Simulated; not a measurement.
The parent structure is Ca in the fcc (Cu type) structure (space group Fm-3m, No. 225; a = 5.568 Å; relaxed with 0.1 eV smearing). Axes: x, y, z lie along the cube axes.

All numbers come from r2SCAN (PAW, without spin-orbit coupling).

Perturbation: every lattice vector is shortened by 1.24 %; the atoms relax in the strained cell.

**Question.** Predict the stress tensor and what it implies for the stiffness.

**Answer.** Stress of the strained cell less that of the base (GPa, compression positive):
```
    0.7     0.0     0.0
    0.0     0.7     0.0
    0.0     0.0     0.7
```

Then B = −ΔP/(ΔV/V₀) with ΔV/V₀ = -0.0367 gives secant stiffness values (nonlinear terms included at this strain): B ≈ 19 GPa.

Stability against distortions was not tested.
